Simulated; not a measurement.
Consider Au in the hcp (Mg type) structure (space group P6_3/mmc, No. 194; a = 2.8617 Å, c = 4.8024 Å; relaxed with 0.1 eV smearing). Axes: x lies along a and z along c of the hexagonal cell.

Method: plane-wave PAW DFT at the PBEsol level (unnamed code 420 eV), no SOC.

Strains are applied to the cell and any free atomic positions relax; under biaxial strain the out-of-plane vector relaxes too, and under uniaxial strain the other cell strains are held at zero.

One change was made to it. Results:

| quantity | base | after |
|---|---|---|
| pressure (mean of the normal stresses, compression positive) | 0.0 GPa | 3.1 GPa |

Question: Name the change that was made.
A. biaxial strain −0.43 %, plane normal [001], relaxed out of plane
B. uniaxial strain ε_xx = +2.30 %
C. biaxial strain −1.24 %, plane normal [001], relaxed out of plane
D. biaxial strain −1.59 %, plane normal [001], relaxed out of plane

Answer: D, biaxial strain −1.59 %, plane normal [001], relaxed out of plane. For comparison, the pressure in the other runs: biaxial strain −0.43 %, plane normal [001], relaxed out of plane gives 0.7 GPa; uniaxial strain ε_xx = +2.30 % gives -3.7 GPa; biaxial strain −1.24 %, plane normal [001], relaxed out of plane gives 2.3 GPa.

Whether these cells are dynamically stable was not tested. The base started in Cmcm and relaxed to P6_3/mmc at this level. This is not the structure that Au has at room temperature and ambient pressure.
